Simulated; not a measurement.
Step 4 of a relaxation of a melt-quenched model of amorphous Si₃₀N₄₁B. It is a model cell: composition and starting density were chosen by hand, and all elements were melted together.

```xyz
72
Lattice="9.4366 0.0766 0.1680 0.0766 9.3944 -0.3731 0.1680 -0.3731 9.1797" Properties=species:S:1:pos:R:3 pbc="T T T"
Si     9.3416     8.1074     4.2941
Si     6.7611     8.6405     1.7404
Si     5.1579     6.7532     0.0481
Si     2.6305     8.0354     8.6213
Si     7.2845     6.0478     2.5371
Si     9.0925     5.5994     4.8964
Si     6.3131     3.8563     3.0344
Si     1.9358     6.8289     2.1327
Si     4.9874     1.6969     7.1943
Si     9.2828     3.8346     1.7404
Si     1.8971     6.5628     6.5898
Si     8.1377     8.5358     8.4409
Si     3.5698     8.7117     5.5168
Si     1.6024     3.1584     3.4132
Si     8.2889     1.5246     3.8123
Si     4.9867     0.5126     0.3141
Si     3.8649     2.4436     1.3554
Si     5.8498     8.0657     6.7603
Si     3.7072     4.8173     1.8148
Si     0.2562     9.0519     1.3445
Si     6.8981     3.4471     5.8272
Si     7.9710     0.8768     6.7147
Si     9.1105     3.4070     7.9293
Si     4.4295     4.6516     7.5072
Si     3.7934     8.9506     2.3835
Si     1.9726     3.6131     5.9124
Si     0.7838     1.2484     8.5262
Si     7.4654     5.8215     7.2602
Si     0.1811     6.3691    -0.0421
Si     4.9115     6.8220     3.7592
N      3.7596     1.0008     6.2446
N      4.1880     0.8717     1.8357
N      6.2508     0.4328     7.0145
N      6.5959     0.1664     0.6320
N      8.7672     5.1078     8.2305
N      1.3779     0.4548     0.4382
N      2.5817     8.1344     6.7425
N      7.9615     2.5985     6.8721
N      4.0238     5.3849     0.1575
N      5.7896     5.7372     7.6528
N      2.9704    -0.0922     4.3087
N      9.1451     2.9848     0.2862
N      6.5962     6.9146     1.1386
N      0.1645     2.4043     2.8067
N      5.3612     8.3090     2.8282
N      8.0814     0.2537     2.6555
N      1.2261     2.6793     7.2229
N      4.8957     7.5640     5.3778
N      0.5964     6.8497     5.3909
N      7.4709     7.5418     7.1786
N      7.7400     4.4297     2.1858
N      5.3017     3.3215     6.6714
N      8.6482     0.3785     5.1722
N      8.9865     0.3209     7.9799
N      2.4866     3.4599     1.8854
N      8.8665     8.0053     0.4393
N      3.3410     6.0860     3.0118
N      8.3600     6.7422     3.7221
N      7.6799     5.0027     5.7727
N      4.9382     3.5888     2.0862
N      5.9555     5.5106     3.5453
N      2.9392     4.9717     6.5023
N      0.9331     8.1690     2.7087
N      0.7587     5.5613     1.4115
N      2.9601     7.9122     1.1691
N      4.7227     8.0106     8.3599
N      6.9409     2.6809     4.2277
N      0.9098     4.2929     4.6142
N      1.7002     6.5621     8.2927
N      2.6496     2.5520     4.6355
N      4.5586     1.6491     8.8737
B      3.0661     1.2456     5.0133
```

Method: PBE, scalar-relativistic without spin-orbit coupling (plane waves to 420 eV, PAW). Sampling: the zone centre alone; Fermi-Dirac width 0.02 eV; no spin polarisation.

Task: Give the forces on the atoms.

Result: 
```csv
atom,Fx,Fy,Fz
Si1,0.01,-0.04,0.09
Si2,0.00,-0.09,-0.05
Si3,0.00,0.10,-0.01
Si4,0.03,-0.10,-0.08
Si5,0.06,0.06,-0.03
Si6,-0.01,0.00,-0.05
Si7,0.09,0.05,-0.09
Si8,0.00,-0.01,-0.03
Si9,-0.22,-0.23,-0.19
Si10,0.04,-0.01,0.21
Si11,0.09,0.08,-0.07
Si12,-0.06,0.04,0.07
Si13,0.04,0.47,-0.36
Si14,-0.03,-0.25,0.35
Si15,0.22,0.11,-0.01
Si16,-0.18,0.11,0.06
Si17,0.06,-0.02,0.04
Si18,0.04,-0.03,0.14
Si19,-0.07,-0.07,0.05
Si20,-0.01,-0.05,-0.07
Si21,-0.01,0.01,0.15
Si22,-0.13,-0.09,0.02
Si23,0.03,0.04,-0.09
Si24,0.01,0.03,-0.08
Si25,-0.09,0.14,0.49
Si26,0.16,-0.48,-0.40
Si27,0.02,-0.04,-0.03
Si28,-0.02,-0.09,0.00
Si29,0.03,0.04,0.02
Si30,-0.07,0.09,-0.01
N31,-0.05,-0.23,0.38
N32,-0.03,-0.04,-0.01
N33,-0.08,0.04,-0.04
N34,0.15,-0.03,-0.09
N35,-0.01,0.05,0.05
N36,-0.05,0.02,0.01
N37,0.02,0.06,0.05
N38,-0.04,-0.01,-0.02
N39,0.06,0.01,0.07
N40,-0.02,0.08,-0.03
N41,0.00,0.33,0.18
N42,0.04,-0.03,0.02
N43,-0.05,0.01,0.02
N44,-0.10,0.03,-0.04
N45,0.00,-0.08,0.05
N46,-0.03,-0.02,0.04
N47,0.03,-0.06,0.08
N48,-0.04,-0.01,-0.01
N49,-0.05,0.02,-0.03
N50,0.02,-0.02,0.05
N51,0.00,0.01,0.00
N52,0.13,0.14,-0.04
N53,-0.02,-0.02,-0.07
N54,0.03,0.00,0.00
N55,0.05,0.06,-0.06
N56,0.00,0.02,0.05
N57,-0.03,0.07,-0.01
N58,0.02,0.04,-0.01
N59,-0.03,0.06,0.08
N60,0.01,-0.09,-0.02
N61,0.02,-0.08,0.01
N62,0.03,0.15,0.04
N63,-0.03,-0.05,-0.14
N64,-0.07,-0.05,0.00
N65,-0.11,-0.08,-0.04
N66,0.01,-0.07,-0.02
N67,-0.10,-0.04,-0.01
N68,-0.14,0.07,-0.12
N69,0.00,0.01,0.02
N70,-0.35,-0.25,0.47
N71,0.01,-0.02,0.03
B72,0.80,0.22,-0.92
```
(forces in eV/Å)
